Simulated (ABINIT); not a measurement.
**Short convergence ladders for Br (Cm, 4 atoms in the cell)**

```
CELL_PARAMETERS angstrom
      2.23328    -3.32499     0.00000
      2.23328     3.32499     0.00000
      0.00000     0.00000     8.69384
ATOMIC_POSITIONS crystal
  Br 0.86100 0.86100 0.89475
  Br 0.63900 0.63900 0.38900
  Br 0.36100 0.36100 0.61100
  Br 0.13900 0.13900 0.11100
```

Base method: PBE, PAW (JTH v2.0 PBE PAW) (plane waves; ABINIT).

Base settings: pseudos = [Br.GGA_PBE-JTH.xml]; ecut = 40 Ry; pawecutdg = 80 Ry; occopt = 3; tsmear = 0.00073499 Ha; ngkpt = 3 3 2; nshiftk = 1; shiftk = 0 0 0; potentials = JTH v2.0 PBE PAW; nband = 19.

The count of work is k-points × plane waves × bands × iterations; it is no time. Core times come from one kind of shared machine, to one figure; runs under 30 s give none.

**The k-point mesh**

The second cell is the first with its lattice scaled by 0.98.

Only quantities that move along the ladder and can be compared are tabulated.

These are the values that this program gave, and no reference: the one-centre exchange-correlation terms come from a truncated expansion.

| ngkpt | free energy less the last step's (meV/atom) | energy of the compressed cell less the first (meV/atom) | pressure (GPa) | largest difference of a force vector from the last step's (eV/Å) | gap on the mesh (eV) | count of work / last | core time / last (rough) |
|---|---|---|---|---|---|---|---|
| 2 2 1 | -16.26 | 46.18 | 2.67 | 0.184 | 1.880 | 0.0054 | – |
| 3 3 2 | -0.85 | 47.48 | 2.77 | 0.017 | 1.885 | 0.028 | – |
| 4 4 2 | 0.43 | 47.89 | 2.80 | 0.009 | 1.827 | 0.050 | 0.08 |
| 5 5 3 | -0.02 | 47.79 | 2.79 | 0.001 | 1.885 | 0.091 | 0.1 |
| 7 7 3 | -0.01 | 47.80 | 2.80 | 0.000 | 1.880 | 0.16 | 0.2 |
| 8 8 4 | 0.00 | 47.81 | 2.80 | 0.000 | 1.814 | 0.28 | 0.4 |
| 10 10 5 | 0.00 | 47.81 | 2.80 | 0.000 | 1.855 | 0.53 | 0.6 |
| 13 13 6 | 0.00 | 47.81 | 2.80 | 0.000 | 1.814 | 1.0 | 1 |

Coarsest ngkpt that holds the forces within 0.02 eV/Å of the last step, with all finer ones: 3 3 2, at 0.028 of the last step's count of work; the step before is off by 0.18 eV/Å.

Coarsest ngkpt that holds the pressure within 0.1 GPa of the last step, with all finer ones: 3 3 2, at 0.028 of the last step's count of work; the step before is off by 0.13 GPa.

The gap on the mesh jumps up and down from mesh to mesh; it is no smooth measure of convergence.

**The SCF threshold**

In this ladder: tolvrs = default.

The mesh stays at the base's, so the ladder's end is converged at best in this setting alone.

Only quantities that move along the ladder and can be compared are tabulated; the gap is left out on so coarse a mesh.

The last threshold, 3.7e-14 Ha, is about as small as the rounding of a total energy in double precision. Its count of work is therefore no measure of what a useful tightening costs, and the shares of it are small for that reason too.

These are the values that this program gave, and no reference: the one-centre exchange-correlation terms come from a truncated expansion.

```tsv
toldfe	largest difference of a force vector from the last step's (eV/Å)	count of work / last
0.0037 Ha	0.013	0.085
3.7e-05 Ha	0.004	0.13
3.7e-07 Ha	0.000	0.19
3.7e-09 Ha	0.000	0.26
3.7e-12 Ha	0.000	0.36
3.7e-14 Ha	0.000	1.0
```

Coarsest toldfe that holds the forces within 0.005 eV/Å of the last step, with all finer ones: 3.7e-05 Ha, at 0.13 of the last step's count of work; the step before is off by 0.013 eV/Å.

On the base run: the starting cell has typed, rounded lattice constants, without a prior relaxation at this level. Its lattice was rescaled by up to half a per cent. One atom was moved a little off its site on purpose. In the base run, forces exceed 1 eV/Å.
